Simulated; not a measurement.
The structure below was relaxed with PBEsol (PAW, scalar-relativistic without spin-orbit coupling).

```
CELL_PARAMETERS angstrom
      3.59998     0.00000     0.00000
      0.00000     3.60305     0.00000
      0.00000     0.00000     9.09018
ATOMIC_POSITIONS crystal
  N  0.00000 0.00000 0.94590
  N  0.00000 0.00000 0.54117
  Zn 0.00000 0.50000 0.06207
  Cu 0.00000 0.50000 0.45441
  Zn 0.00000 0.00000 0.74381
  Cu 0.00000 0.00000 0.25388
  Zn 0.50000 0.00000 0.06348
  Zn 0.50000 0.00000 0.43529
```

Problem. Find the space group and the Wyckoff positions.

Solution. Space group Pmm2 (No. 25); a = 3.6000 Å, b = 3.6031 Å, c = 9.0902 Å, α = 90.00°, β = 90.00°, γ = 90.00°

```
atom  site  symmetry       x       y       z
----  ----  --------  ------  ------  ------
N       1a       mm2  0.0000  0.0000  0.9459
N       1a       mm2  0.0000  0.0000  0.5412
Zn      1b       mm2  0.0000  0.5000  0.0621
Cu      1b       mm2  0.0000  0.5000  0.4544
Zn      1a       mm2  0.0000  0.0000  0.7438
Cu      1a       mm2  0.0000  0.0000  0.2539
Zn      1c       mm2  0.5000  0.0000  0.0635
Zn      1c       mm2  0.5000  0.0000  0.4353
```

Problem. Describe the coordination.

Solution. The crystal has 8 atoms in its conventional cell. Conventional cell: a = 3.600 Å, b = 3.603 Å, c = 9.090 Å, α = 90.00°, β = 90.00°, γ = 90.00°. N1 is coordinated by 1 Zn at 1.837 Å and 4 Zn at 2.088–2.093 Å. N2 is coordinated by 1 Zn at 1.842 Å and 2 Zn at 2.041 Å and 2 Cu at 1.967 Å and 1 Cu at 2.612 Å. Zn1 has 2 N at 2.088 Å and 2 Cu at 2.507 Å and 4 Zn at 2.547 Å. Cu1 is surrounded by 2 N at 1.967 Å and 4 Zn at 2.553 Å and 2 Cu at 2.563 Å. Zn2 is surrounded by 2 N at 1.837–1.842 Å (linear). Cu2 sees 6 Zn at 2.441–2.507 Å and 2 Cu at 2.563 Å and 1 N at 2.612 Å (no clear gap to further neighbours). Zn3 is surrounded by 2 N at 2.093 Å and 2 Cu at 2.497 Å and 4 Zn at 2.547 Å. Zn4 is coordinated by 2 N at 2.041 Å and 6 Cu at 2.441–2.553 Å. (Neighbours: up to the widest gap in distance over summed covalent radii, below 1.35, at either atom; cation-cation and far metal-metal contacts left out.)

These are small ordered cells, not random alloys; other orderings at the same x differ. No phonon test of stability was made. The final runs are not spin-polarised. The cell was made from Cu3N by this change: x(Zn) = 0.667, 8 atoms, Pmm2. Under x(Zn) = 0.667, 8 atoms, Pmm2 the cell changed shape so far that it is another structure.
